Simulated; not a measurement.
A self-consistent single point of TaSe₂ (P6_3/mmc, 6 atoms in the cell) with the unnamed code.

Method of the run: LDA (PW92), default PAW files made with PBE (plane waves; the unnamed code).

```xyz
6
Lattice="3.4300 0.0000 0.0000 -1.7150 2.9705 0.0000 0.0000 0.0000 12.7100" Properties=species:S:1:pos:R:3 pbc="T T T"
Ta     0.0000     0.0000     3.1775
Ta     0.0000     0.0000     9.5325
Se     0.0000     1.9803     1.4998
Se     1.7150     0.9902     7.8548
Se     0.0000     1.9803     4.8552
Se     1.7150     0.9902    11.2102
```

Reference input (self-consistent single point, DFT, LDA (PW92), plane waves, default PAW files made with PBE): kpoints.mp_grid.grid = 11 11 3; hamiltonian.xc = lda; hamiltonian.pseudopotentials = {kind: paw} (the program's default PAW files); scf.occupations.method = cold; scf.occupations.width = 0.272 eV. This run's input differs from it in these lines:

Unnamed-code input:
```diff
@@ -14,3 +14,3 @@
 kpoints:
-  mp_grid: { grid: [11, 11, 3] }
+  mp_grid: { grid: [8, 8, 2] }
 hamiltonian:
```

Log, with long lists cut:

```
SCF iter   1: F=—  HF=-40903.244883 eV  |F-HF|=—  |Δ(HF+E_count)|=         —  Δρ=5.53e-3  dr2=1.94e-2  ethr=1.77e-3  ⟨swp⟩=5.0  Hψ=4019  notcnv=0
all-band conjugate gradients solve this SCF's bands
preconditioner: auto → LDOS
SCF iter   2: F=—  HF=-40903.244978 eV  |F-HF|=—  |Δ(HF+E_count)|=   9.44e-5  S|Δr|=    0.00e0  Δρ=1.00e-3  dr2=1.07e-3  ethr=2.16e-5  ⟨swp⟩=2.0  Hψ=2075  notcnv=0
   [... lines left out ...]
SCF iter   5: F=—  HF=-40903.244722 eV  |F-HF|=—  |Δ(HF+E_count)|=   4.51e-6  S|Δr|=    0.00e0  Δρ=6.47e-5  dr2=3.98e-6  ethr=4.15e-8  ⟨swp⟩=2.0  Hψ=1363  notcnv=0
SCF iter   6: F=—  HF=-40903.244723 eV  |F-HF|=—  |Δ(HF+E_count)|=   1.05e-6  S|Δr|=    0.00e0  Δρ=1.41e-5  dr2=2.60e-7  ethr=4.42e-9  ⟨swp⟩=2.0  Hψ=1277  notcnv=0
SCF iter   7: F=-40903.244723 eV  HF=-40903.244723 eV  |F-HF|=4.46e-8  |Δ(HF+E_count)|=   3.11e-9  S|Δr|=    0.00e0  Δρ=3.30e-6  dr2=4.93e-8  ethr=1.11e-10  ⟨swp⟩=8.1  Hψ=4111  notcnv=0
SCF 1 converged in 7 iterations: F = -40903.244723 eV  dr2 = 4.93e-8
Stability not checked (fill_not_monotonic)
Free energy (F): -40903.244723 eV
Internal energy: -40903.210299 eV  (E = F + TS)
E sigma→0 (E₀):  -40903.233248 eV
Entropy (-TS):   -0.034423 eV (-5.737 meV/atom)
Fermi energy:    11.144489 eV
--- Forces (eV/Å), atoms counted from 1 ---
  atom   1  Ta    -0.00000000    -0.00000000    -0.00000000
  atom   2  Ta    -0.00000000     0.00000000     0.00000000
  atom   3  Se     0.00000000    -0.00000000     0.37090287
  atom   4  Se     0.00000000     0.00000000     0.37090287
  atom   5  Se     0.00000000    -0.00000000    -0.37090287
  atom   6  Se     0.00000000     0.00000000    -0.37090287
--- Stress (GPa, compression-positive) ---
       -3.743934       0.000000       0.000000
       -0.000000      -3.743934       0.000000
        0.000000       0.000000      -4.404376
  P = ⅓ Tr σ = -3.9641 GPa (-39.641 kbar)
  The stress holds the Pulay correction. Without it, at fixed plane waves, as pw.x and ABINIT print it: P = -3.9996 GPa
```

The run converged in 7 iterations. Against the reference run the free energy rises by 1.5 meV/atom, the pressure hardly changes (-4.00 to -3.96 GPa) and the largest force moves little (0.376 to 0.371 eV/Å).

The starting cell comes from a database of published, mostly measured structures (it also holds non-ambient and calculated ones), without a prior relaxation at this level. Spin-orbit coupling is off. Spin polarisation is off. With a pressure of about -4 GPa the cell is away from its equilibrium volume at this level. The unnamed code's pressure includes its estimate of the finite-basis (Pulay) stress.
